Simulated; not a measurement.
Surface energy of the (11-20) surface of wurtzite BeO in its 1x1 cell (cut with top plane 2 Be + 2 O, bottom plane 2 Be + 2 O), outermost plane spacing 1.36 Å in the ideal cut, worked from total energies, which count from the potentials' own zero.

Level of theory: PBE (plane waves to 420 eV, PAW).

Set-up: 36 atoms, Be18O18, 10.8 Å thick at the start; mesh 6x6x1; 0.025 eV smearing; dipole correction on; all atoms relaxed; symmetry of the start imposed; no spin, no spin-orbit, no U.

```csv
quantity,value
"slab, Be18O18",-11934.2210 eV
"bulk cell, Be2O2, on the slab's in-plane mesh",-1326.4085 eV
area of one face,20.688 Å²
```

Problem. What surface energy follows, as the mean over the slab's two faces?

Solution. the slab holds N = 9 bulk cells, so E(slab) − N·E(bulk) = 3.455 eV. Divided by 2A = 41.38 Å² this is 83.5 meV/Å², and with 1 eV/Å² = 16.02 J/m², γ = 1.34 J/m².
